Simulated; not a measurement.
How far PBE and r2SCAN part for Ca, isotropic strain −1.24 %

Consider Ca in the fcc (Cu type) structure (space group Fm-3m, No. 225; a = 5.5264 Å; relaxed with 0.1 eV smearing).

(Cell as relaxed with PBE.)

Levels (PAW, earlier PAW set): PBE (420 eV, spin-orbit coupling left out); r2SCAN (500 eV, without spin-orbit coupling).

Each level relaxes its own structure.

```
base                      PBE    r2SCAN
-------------------  --------  --------
volume per atom      42.20 Å³  43.17 Å³
lattice parameter a   5.526 Å   5.569 Å
band gap                 zero      zero
```

One thing is altered: the cell is scaled by 0.9876 in all directions, atoms relaxed at fixed cell.

```json
[
 {"quantity": "energy relative to the base (free energy F)", "PBE": "+3.3 meV/atom", "r2SCAN": "+3.4 meV/atom"},
 {"quantity": "band gap", "PBE": "zero", "r2SCAN": "zero"},
 {"quantity": "pressure", "PBE": "0.7 GPa", "r2SCAN": "0.7 GPa"}
]
```

The two agree on the band gap and pressure. Neither level is exact; r2SCAN is the comparison here, not a measurement.

Stability against distortions was not tested.
